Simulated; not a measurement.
AlAs under load (space group R3m), r2SCAN with spin-orbit coupling, rigid bands. Condition of this run: uniaxial stress along [111] of 3.6 GPa (compression positive) (the target of the relaxation). Band gap 1.50 eV, N_c = 1.82e19 cm⁻³ and N_v = 8.60e18 cm⁻³ at 300 K, direction-averaged conductivity masses of 0.326 mₑ (electrons) and 0.362 mₑ (holes). Take k_BT = 0.02585 eV.

Question: Find the intrinsic carrier density and the intrinsic Fermi level.

Answer: n_i = √(N_c N_v) exp(−E_g/2k_BT) = 1.25e19 × exp(−29.01) = 3.1e6 cm⁻³. The level lies (k_BT/2) ln(N_v/N_c) = -10 meV from mid-gap (positive towards the conduction band). Each 0.1 eV added to the gap lowers n_i by a factor of 6.9.

Question: What thermal injection velocity √(2k_BT/πm) limits a ballistic channel?

Answer: 9.42e6 cm/s for electrons and 8.94e6 cm/s for holes, a ratio of √(m_h/m_e) = 1.05, for dilute carriers and direction-averaged masses. Under this stress holes are much lighter along [111] than across it, so the velocity in a real channel depends on its direction.

Question: What built-in voltage has an abrupt junction with N_A = 1e17 and N_D = 1e18 cm⁻³, all dopants ionised?

Answer: V_bi = E_g/e − (k_BT/e) ln(N_c N_v/(N_A N_D)) = 1.50 − 0.02585 × 7.36 = 1.31 V, for the computed gap.

Rigid bands with the computed gap; masses take one relaxation time for all states. Geometry: cell and atoms relaxed with PBEsol.
